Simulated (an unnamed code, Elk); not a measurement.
An Elk input for a self-consistent single point of LiAlO2 (R-3m, 4 atoms in the cell) (DFT, PBEsol, all-electron FP-LAPW, Elk's shipped species files, APW+lo basis with extra local orbitals):

```
tasks
  0

xctype
  22

rgkmax
  8.0

gmaxvr
  16.0

nxlo
  2

lorbcnd
  .true.

rmtscf
  0.84

lmaxi
  3

stype
  0

swidth
  0.0001

scale
  9.212135106

avec
    0.2807639838    0.1620991066    0.9459891464
   -0.2807639838    0.1620991066    0.9459891464
    0.0000000000   -0.3241983782    0.9459891181

sppath
  'species/'

atoms
  3   : nspecies
  'Li.in'   : spfname
  1   : natoms; atposl, bfcmt below
  0.0000000000  0.0000000000  0.0000000000    0.0 0.0 0.0
  'Al.in'   : spfname
  1   : natoms; atposl, bfcmt below
  0.5000000000  0.5000000000  0.5000000000    0.0 0.0 0.0
  'O.in'   : spfname
  2   : natoms; atposl, bfcmt below
  0.2386030000  0.2386030000  0.2386030000    0.0 0.0 0.0
  0.7613970000  0.7613970000  0.7613970000    0.0 0.0 0.0

ngridk
  9 9 9
```

### Question
Write the same calculation as an input for the unnamed code.

### Answer
One input that does it (others would too):

Unnamed-code input:
```yaml
crystal:
  lattice:
    - [1.368683, 0.790209, 4.611557]
    - [-1.368683, 0.790209, 4.611557]
    - [0.000000, -1.580419, 4.611557]
  atoms:
    - { symbol: Li, position: [0.000000, 0.000000, 0.000000] }
    - { symbol: Al, position: [0.500000, 0.500000, 0.500000] }
    - { symbol: O, position: [0.238603, 0.238603, 0.238603] }
    - { symbol: O, position: [0.761397, 0.761397, 0.761397] }
kpoints:
  mp_grid: { grid: [9, 9, 9] }
hamiltonian:
  xc: pbesol
  pseudopotentials: { kind: paw }
scf:
  occupations: { method: fixed }
output:
  forces: true
  eigenvalues: true
  stress: true
```

Basis settings and potentials, where a program has them, do not carry over. This input uses DFT, PBEsol, plane waves, default PAW files made with PBE.

The starting cell comes from a database of computed structures (which also holds hypothetical and non-ambient phases and stackings), without a prior relaxation at this level. For this run, on top of that: lattice scaled by 0.98.
